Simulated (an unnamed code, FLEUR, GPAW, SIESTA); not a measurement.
## One structure in several programs: CrO₂ (P4_2/mnm, 6 atoms in the cell)

Self-consistent single point.

```yaml
crystal:
  lattice:
    - [4.34305, 0.00000, 0.00000]
    - [0.00000, 4.34305, 0.00000]
    - [0.00000, 0.00000, 2.87018]
  atoms:
    - { symbol: Cr, position: [0.00000, 0.00000, 0.50000], spin: 3.0 }
    - { symbol: Cr, position: [0.50000, 0.50000, 0.00000], spin: 3.0 }
    - { symbol: O, position: [0.19726, 0.19726, 0.00000] }
    - { symbol: O, position: [0.80274, 0.80274, 0.00000] }
    - { symbol: O, position: [0.30274, 0.69726, 0.50000] }
    - { symbol: O, position: [0.69726, 0.30274, 0.50000] }
```
(The spins are starting values, not results.)

Shared settings, as the unnamed code writes them: kpoints.mp_grid.grid = 4 4 6; scf.occupations.method = fermi_dirac; scf.occupations.width = 0.136 eV. Potentials and cutoffs stand in the table.

```csv
code,model,largest force (eV/Å),size of the net moment (μB/atom),cutoff
SIESTA,"GGA PBE, numerical atomic orbitals DZP, PseudoDojo PBE standard norm-conserving potentials (rewritten from UPF to PSML)",0.091,0.67,grid 350 Ry
GPAW,"PBE, GPAW PAW datasets PBE (gpaw-data 1.0.1)",0.134,0.67,900 eV
FLEUR,"PBE, all-electron FLAPW (FLEUR), scalar-relativistic valence",0.041,0.67,Kmax 4.7 1/bohr
unnamed code,"PBE, PAW files",0.081,0.67,420 eV
```

On the unnamed code's run: the magnetic order is the one reached from the typed start; others were not searched systematically.

The spread over the programs that give each value: largest force within 0.093 eV/Å; size of the net moment within 0.00 μB/atom.

SIESTA uses small atom-centred bases, whose incompleteness enters pressures, forces and empty levels differently from a plane-wave cutoff. FLEUR treats all electrons, but the usual bases taken here (sphere radii, linearisation, local orbitals, empty states) were not tested for convergence, so the values are no reference for the others. 

On the base mesh (5 5 7) the same programs gave: the unnamed code pressure 16.96 GPa; SIESTA pressure 17.83 GPa.

The starting cell comes from a database of computed structures (which also holds hypothetical and non-ambient phases and stackings), without a prior relaxation at this level. Its lattice was rescaled by a random factor within 2.5 % of one.

Left out of this page: ABINIT (with a known weakness of the program).

Keys are those of the unnamed code.
